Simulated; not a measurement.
The reference is KNbO₃ (space group P4mm, No. 99; a = 3.9927 Å, c = 4.2227 Å).

Method: PBE, PAW, cutoff 420 eV, no spin-orbit coupling.

For the base:

```
Property              Result
-------------------  -------
Lattice parameter a  3.993 Å
```

The change: a hydrostatic pressure of 30 GPa.

**Question.** Predict the new lattice parameter a.

**Answer.** The lattice parameter a falls by 0.140 Å (3.993 Å → 3.853 Å).

Load acts through the strain it causes; cell and atoms are relaxed under it. Whether these cells are dynamically stable was not tested. Competing high-pressure phases were not computed. This is not the structure that KNbO3 has at room temperature and ambient pressure.
